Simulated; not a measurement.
```xyz
37
Lattice="5.5596 0.0000 0.0000 -2.7798 4.8148 0.0000 0.0000 0.0000 35.7060" Properties=species:S:1:pos:R:3 pbc="T T T"
Zr     0.9264     1.6050     9.1034
Zr     0.9267     4.8146     9.1034
Zr    -1.8531     3.2100     9.1034
N     -0.9266     4.8148    10.3725
N      1.8532     3.2098    10.3725
N     -0.9267     1.6049    10.3725
Zr     0.0000     0.0000    11.6553
Zr     0.0000     3.2099    11.6558
Zr     2.7798     1.6049    11.6575
N      0.9281     1.6047    13.0137
N      0.9261     4.8162    13.0137
N     -1.8542     3.2087    13.0137
Zr    -0.9286     4.8112    14.3722
Zr     1.8511     3.2134    14.3722
Zr    -0.9225     1.6050    14.3722
N      0.0000     0.0000    15.6680
N      0.0000     3.2099    15.6680
N      2.7798     1.6049    15.6304
Zr     0.9547     1.6048    16.9193
Zr     0.9127     4.8391    16.9193
Zr    -1.8673     3.1856    16.9193
Ag    -0.1064     1.6032    19.5002
Ag    -1.3382     4.1054    19.5002
Ag     2.7798     1.6049    19.3349
Ag     1.4447     3.9210    19.5002
Ag     0.0000     0.0000    21.9269
Ag    -1.4013     2.4109    21.9005
Ag     2.7885     0.0081    21.9005
Ag     1.3926     2.3958    21.9005
Ag     4.1697     0.8025    24.3327
Ag     2.7798     3.2099    24.3327
Ag     1.3899     0.8025    24.3327
Ag     0.0000     3.2099    24.3191
Ag     0.0000     1.6049    26.7829
Ag    -1.3899     4.0123    26.7829
Ag     2.7798     1.6049    26.7903
Ag     1.3899     4.0123    26.7829
```

Method: PBE+D3(BJ) (plane waves to 420 eV, PAW). Spin–orbit coupling is left out. Its k-point mesh 7×7×1, Fermi–Dirac width 0.05 eV. A dipole correction is on.

Name the layers and their stacking, and give its binding.

Ag-slab (2×2) on ZrN(111), Zr-ended-slab (√3×√3), started at antiparallel, shifted by (1/3,2/3) (with Zr of the lower layer towards Ag of the upper; layers strained to one cell); the local minimum reached from a spacing of 2.7 Å, and another start can end elsewhere.
The step of the vacuum level across the stack (top less bottom) is +0.25 eV. The in-plane strain of Ag-slab against the same thin slab relaxed alone comes out as -2.9 % and the interaction energy of the frozen layers is -228.7 meV/Å². The interaction energy without the D3 term at this geometry is -151.1 meV/Å² and the work functions of the lower and upper faces is 4.40 and 4.65 eV.
